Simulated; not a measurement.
## A short convergence ladder for CdGeAs₂ (C2, 8 atoms in the cell)

```yaml
crystal:
  lattice:
    - [-2.98485, 2.98485, 5.63805]
    - [2.98485, -2.98485, 5.63805]
    - [2.98485, 2.98485, -5.63805]
  atoms:
    - { symbol: Cd, position: [0.00443, 0.00443, 0.00000] }
    - { symbol: Cd, position: [0.75000, 0.25000, 0.50000] }
    - { symbol: Ge, position: [0.50000, 0.50000, 0.00000] }
    - { symbol: Ge, position: [0.25000, 0.75000, 0.50000] }
    - { symbol: As, position: [0.87500, 0.84600, 0.47100] }
    - { symbol: As, position: [0.15400, 0.62500, 0.02900] }
    - { symbol: As, position: [0.37500, 0.40400, 0.52900] }
    - { symbol: As, position: [0.59600, 0.12500, 0.97100] }
```

Base method: PBE (plane waves, PAW).

Base settings: basis.ecutwfc = 420 eV; kpoints.mp_grid.grid = 3 3 3; hamiltonian.xc = pbe; hamiltonian.pseudopotentials = {kind: paw} (the program's default PAW files); scf.occupations.method = fermi_dirac; scf.occupations.width = 0.01 eV.

**The width of Fermi-Dirac smearing**

The mesh stays at the base's, so the ladder's end is converged at best in this setting alone.

Only quantities that move along the ladder and can be compared are tabulated.

```csv
scf.occupations.width,free energy less the last step's (meV/atom),pressure (GPa),largest difference of a force vector from the last step's (eV/Å)
1 eV,-494.36,7.33,0.222
0.5 eV,-73.24,3.91,0.094
0.2 eV,-4.95,2.89,0.007
0.1 eV,-0.96,2.81,0.009
0.02 eV,0.00,2.83,0.000
```

Widest scf.occupations.width that holds the free energy within 2 meV/atom of the last step, with all finer ones: 0.1 eV; the step before is off by 4.9 meV/atom.

Widest scf.occupations.width that holds the forces within 0.02 eV/Å of the last step, with all finer ones: 0.2 eV; the step before is off by 0.094 eV/Å.

Widest scf.occupations.width that holds the pressure within 0.1 GPa of the last step, with all finer ones: 0.2 eV; the step before is off by 1.1 GPa.

On the base run: the starting cell has typed, rounded lattice constants, without a prior relaxation at this level. Its lattice was rescaled by up to half a per cent. One atom was moved a little off its site on purpose. The program's pressure includes its estimate of the finite-basis (Pulay) stress.

Keys are those of the program.
